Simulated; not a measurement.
A periodic model of amorphous Ta16O40Ag: The frame is taken from the quench, at a set temperature of 300 K (mean kinetic temperature of the stretch 317 K), run with the CHGNet potential and a short-range wall. O atoms were pushed apart under 1.9 Å during the dynamics, to hinder bonds among them. The volume is set by the preparation, not predicted. It is a model cell: composition and starting density were chosen by hand, and all elements were melted together. The stretch lasted under a few ps.

```
CELL_PARAMETERS angstrom
      9.32266     0.00000     0.00000
      0.00000     9.32266     0.00000
      0.00000     0.00000     9.32266
ATOMIC_POSITIONS crystal
  Ta 0.70746 0.66446 0.67400
  Ta 0.82200 0.03394 0.05770
  Ta 0.00399 0.39175 0.37142
  Ta 0.26526 0.16256 0.61471
  Ta 0.87062 0.63994 0.05439
  Ta 0.73963 0.83869 0.37923
  Ta 0.60601 0.97279 0.70168
  Ta 0.20234 0.12777 0.13193
  Ta 0.64106 0.33322 0.52916
  Ta 0.70560 0.34231 0.94017
  Ta 0.04706 0.71276 0.54933
  Ta 0.00053 0.30669 0.77884
  Ta 0.34004 0.44751 0.92938
  Ta 0.17789 0.77523 0.91579
  Ta 0.54812 0.57247 0.23196
  Ta 0.37046 0.89711 0.37434
  O  0.14596 0.27291 0.27476
  O  0.41907 0.73885 0.24103
  O  0.63838 0.66462 0.43578
  O  0.37221 0.49113 0.12463
  O  0.89576 0.58887 0.60377
  O  0.94685 0.81091 0.39778
  O  0.08943 0.64754 0.04731
  O  0.89303 0.84595 0.02333
  O  0.24453 0.05349 0.45182
  O  0.92326 0.51407 0.22976
  O  0.54124 0.78069 0.71579
  O  0.27038 0.26495 0.00046
  O  0.51204 0.37366 0.86301
  O  0.76497 0.00923 0.26278
  O  0.15443 0.44191 0.81468
  O  0.77653 0.65587 0.86466
  O  0.33882 0.65096 0.88737
  O  0.40708 0.04388 0.71032
  O  0.39243 0.30483 0.56547
  O  0.53113 0.41409 0.36703
  O  0.12835 0.55422 0.44778
  O  0.00186 0.10024 0.13939
  O  0.06313 0.77484 0.74965
  O  0.71774 0.71948 0.18701
  O  0.76789 0.86027 0.59569
  O  0.89812 0.43558 0.94978
  O  0.11316 0.12730 0.76177
  O  0.25002 0.79135 0.50273
  O  0.66661 0.18835 0.06828
  O  0.58517 0.50424 0.63386
  O  0.66604 0.49382 0.07553
  O  0.21452 0.94386 0.01184
  O  0.89008 0.17957 0.90791
  O  0.54990 0.92415 0.45915
  O  0.04471 0.28627 0.56312
  O  0.63698 0.14406 0.58528
  O  0.35868 0.02719 0.21731
  O  0.69033 0.99135 0.88371
  O  0.77942 0.33206 0.73672
  O  0.80561 0.34478 0.41816
  Ag 0.35861 0.56200 0.55525
```

Level of theory: PBE, scalar-relativistic without spin-orbit coupling (plane waves to 420 eV, PAW). Sampling: the zone centre alone; Fermi-Dirac width 0.02 eV; collinear spin, started from a total moment of 1 μB (at the end a net moment of 1.0 μB). One k-point is coarse where levels lie close to the Fermi energy, as here: forces can move by some tenths of an eV/Å on a denser mesh.

Problem. What static pressure (without the ions' kinetic part) does the frame have on this sampling and cutoff?

Solution. 2.6 kbar

Problem. Give the DFT forces beside those of the CHGNet potential, and the mean absolute difference of the components.

Solution. 
```csv
atom,Fx,Fy,Fz,Fx CHGNet,Fy CHGNet,Fz CHGNet
Ta1,-0.58,-1.15,0.38,-0.47,-1.09,0.53
Ta2,-0.09,1.76,0.09,-0.22,1.71,-0.19
Ta3,1.86,0.46,-0.21,1.65,0.18,-0.56
Ta4,-0.45,-0.99,0.49,-0.43,-0.69,0.76
Ta5,0.10,-2.17,0.27,0.52,-1.75,0.02
Ta6,0.56,0.97,-1.33,0.59,0.87,-1.21
Ta7,-0.84,0.79,1.16,-0.64,1.32,1.56
Ta8,0.21,0.95,-0.42,0.07,0.66,-0.40
Ta9,-1.03,0.92,0.54,-1.35,0.64,0.73
Ta10,1.65,-2.32,0.01,1.38,-2.18,-0.01
Ta11,0.97,0.89,-1.59,0.73,0.87,-1.44
Ta12,-0.95,-1.15,-0.25,-0.60,-1.06,-0.45
Ta13,-0.88,0.01,1.36,-0.63,0.03,0.93
Ta14,-0.20,-1.49,1.38,0.13,-1.17,1.18
Ta15,-1.23,-0.39,1.25,-1.20,-0.52,0.76
Ta16,0.38,-0.83,-0.23,0.06,-0.46,-0.34
O17,-0.88,1.24,0.78,-0.87,1.38,0.81
O18,0.51,0.04,0.84,0.41,-0.04,0.74
O19,0.50,0.06,-1.07,0.24,0.01,-0.83
O20,1.59,0.37,-0.07,1.43,0.40,0.26
O21,-0.29,-0.05,-0.15,-0.21,-0.22,-0.29
O22,0.22,-0.56,0.56,0.27,-0.34,0.55
O23,-0.44,1.12,-1.01,-0.66,0.94,-0.75
O24,0.62,-0.10,0.13,0.84,-0.24,0.02
O25,-0.39,0.24,0.46,-0.26,0.01,0.11
O26,0.50,0.05,-0.02,0.36,0.05,0.27
O27,-0.33,-0.36,0.33,-0.50,-0.52,0.09
O28,-0.73,-1.48,0.37,-0.64,-1.54,0.48
O29,0.25,-0.15,-0.05,0.18,-0.13,-0.08
O30,-0.42,-1.28,-0.52,-0.57,-1.06,-0.10
O31,0.24,-0.59,-0.32,0.03,-0.48,-0.15
O32,-0.68,0.15,-0.82,-0.64,0.13,-0.54
O33,-0.36,1.54,-0.44,-0.41,1.37,-0.32
O34,-0.25,0.10,0.01,-0.15,-0.06,-0.02
O35,-0.04,0.08,0.73,0.07,0.23,0.46
O36,0.62,0.78,-1.73,0.62,0.76,-1.62
O37,-0.97,-1.43,-0.44,-0.80,-1.22,-0.24
O38,-0.32,-0.97,-0.45,-0.07,-0.85,-0.23
O39,0.54,0.42,-0.31,0.27,0.30,-0.51
O40,-0.33,0.33,0.84,-0.15,0.25,0.74
O41,0.62,0.55,0.74,0.73,0.18,0.32
O42,0.60,0.67,0.58,0.24,0.64,0.37
O43,0.52,1.52,0.16,0.45,1.22,0.09
O44,-0.51,-0.61,0.23,-0.50,-0.65,0.39
O45,0.37,1.06,-0.45,0.30,0.85,-0.32
O46,0.64,-0.19,0.92,0.62,-0.13,0.77
O47,-0.10,0.60,0.54,-0.24,0.78,0.71
O48,-0.36,-0.02,-0.68,-0.49,-0.06,-0.62
O49,-0.18,-0.33,0.67,-0.22,-0.34,0.63
O50,-0.55,0.36,-0.46,-0.26,0.26,-0.44
O51,0.30,0.94,0.48,0.31,0.75,0.39
O52,0.48,-0.45,-0.07,0.45,-0.28,-0.22
O53,0.15,0.42,0.04,0.25,0.56,0.00
O54,-0.72,-0.42,-1.45,-0.65,-0.50,-1.35
O55,-0.13,0.58,-1.88,0.05,0.57,-1.31
O56,0.47,-0.48,0.08,0.62,-0.34,-0.13
Ag57,-0.22,-0.01,-0.02,-0.02,0.02,0.04
```
(forces in eV/Å)
Mean absolute difference 0.161 eV/Å against an r.m.s. DFT component of 0.77 eV/Å.
